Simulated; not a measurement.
Consider the following.

```
Cd12Se11S
1.0
    0.00000     6.08202     6.08202
    6.08202    -6.08202     6.08202
    6.08202     6.08202     0.00000
S Se Cd
1 11 12
Direct
  0.50000   0.25101   0.50000
  0.50107   0.25043   0.99946
  0.66591   0.58105   0.66591
  0.66591   0.58105   0.16819
  0.83333   0.91357   0.83333
  0.83076   0.91853   0.33462
  0.99946   0.25043   0.50107
  0.99946   0.25043   0.99946
  0.16819   0.58105   0.66591
  0.16667   0.58535   0.16667
  0.33462   0.91853   0.83076
  0.33462   0.91853   0.33462
  0.99992   0.99988   0.99992
  0.99992   0.99988   0.50017
  0.16667   0.33390   0.16667
  0.17602   0.33011   0.66199
  0.33403   0.66806   0.33403
  0.33403   0.66806   0.83194
  0.50017   0.99988   0.99992
  0.50000   0.00940   0.50000
  0.66199   0.33011   0.17602
  0.66199   0.33011   0.66199
  0.83194   0.66806   0.33403
  0.83333   0.66256   0.83333
```

Spin-polarised, with starting moments of sign S+ Se0 Se0 Se0 Se0 Se0 Se0 Se0 Se0 Se0 Se0 Se0 Cd0 Cd0 Cd0 Cd+ Cd0 Cd0 Cd0 Cd+ Cd+ Cd+ Cd0 Cd0.

The values are results of plane-wave PAW DFT at the PBEsol level (unnamed code 420 eV), scalar-relativistic without spin-orbit coupling, earlier PAW set, not measurements. k-mesh 4×3×4 (Γ-centred); smearing 0.01 eV (Fermi–Dirac).

Task: Estimate the gap of the supercell.

Result: 0.49 eV.

Task: What is the computed pressure?

Result: -0.6 GPa.

In so small a cell the defect repeats every few ångströms: this is an ordered compound, not a dilute defect. The defect started on the symmetric site and kept its symmetry, so it may sit on a saddle. The starting moments died away, as expected where S replaces isovalent Se in a closed-shell semiconductor. The cell was made from CdSe in the zinc blende structure (space group F-43m, No. 216) by this change: S on a Se site. Only the atoms were relaxed; the cell was held at the lattice of relaxed CdSe, so the negative pressure means that it would shrink if freed. The defect cell is spin-polarised and ends with 0.0 μB.
